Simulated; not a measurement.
CaO, response to strain

Start from CaO in the rock salt structure (space group Fm-3m, No. 225; a = 4.831 Å).

Strains are applied to the cell and any free atomic positions relax.

Method: PBE (PAW, no spin-orbit coupling).

Candidates:
(a) isotropic strain +1.00 %
(b) isotropic strain −2.00 %
(c) isotropic strain +3.00 %
(d) isotropic strain +1.50 %
(e) isotropic strain +0.50 %

Notes on the quantities. energy relative to the base: free energy F.

Question: Order them by energy relative to the base, lowest first.

Answer: (e) isotropic strain +0.50 % (+1.0 meV/atom), (a) isotropic strain +1.00 % (+4.0 meV/atom), (d) isotropic strain +1.50 % (+8.9 meV/atom), (b) isotropic strain −2.00 % (+18 meV/atom), (c) isotropic strain +3.00 % (+34 meV/atom)

Stability against distortions was not tested.
